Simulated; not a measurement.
Take Se (space group P3_121, No. 152; a = 4.507 Å, c = 4.989 Å; made of chains) as the base. Axes: x lies along a and z along c of the hexagonal cell.

Method: r2SCAN, PAW, 500 eV (no spin-orbit coupling), earlier PAW set.

Strains are applied to the cell and any free atomic positions relax; under biaxial strain the out-of-plane vector relaxes too.

One change was made to it. Results:

```csv
quantity,base,after
smallest direct gap,1.55 eV,1.17 eV
band gap,1.33 eV,1.01 eV
```

Problem. Which change produced these results?
A. strain tensor (xx, yy, zz, yz, xz, xy) = (+0.72, +1.86, −0.16, +1.11, −0.88, −1.33) %
B. tensor shear ε_xy = −0.41 %
C. isotropic strain +4.95 %
D. biaxial strain +3.40 %, plane normal [001], relaxed out of plane

Solution. C, isotropic strain +4.95 %. For comparison, the band gap in one of the other runs: biaxial strain +3.40 %, plane normal [001], relaxed out of plane gives 1.55 eV.

Whether these cells are dynamically stable was not tested. No dispersion term is included, though the crystal is made of layers, chains or molecules, so its spacings can come out too wide.
